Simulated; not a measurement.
**Cu on the 1x1 (110) surface of bcc Mo, one in a 1x1 cell, started at the site 'bridge Mo-Mo (span 3.2 Å)'**

Method: PBE (plane waves to 420 eV, PAW).

Model: 5-atom slab, 6.5 Å thick at the start under the adsorbate (thin: gaps and levels are the slab's own), 12x12x1 mesh, Fermi-Dirac 0.1 eV, dipole correction, 2 atoms held, the rest relaxed; symmetry of the start imposed; no spin, no spin-orbit, no U, no dispersion correction. At the end it is bonded to 4 Mo. In PBE it is, or lies within 0.03 eV of, the lowest of the starts that converged.

| Quantity | Value |
|---|---|
| adsorption energy against an atom of fcc Cu | -0.25 eV |
| work function of the top face | 4.29 eV |
| change of the work function | -0.30 eV |
| change of the step from the bottom to the top vacuum level, against the clean slab | -0.24 eV |
| energy released by relaxation | 0.29 eV |
| height of the binding atom over the mean of the host atoms within 0.3 Å of the top one | 3.874 bohr |
| distance from the binding atom to the nearest atom of each of the top three Mo layers | Mo at 2.59 Å, Mo at 4.25 Å, Mo at 6.68 Å |
| largest move of a host atom | 0.04 Å |
| cost | around 70 core-seconds (rough) |

A negative adsorption energy means that the adsorbate is more stable on the surface than in its reference.
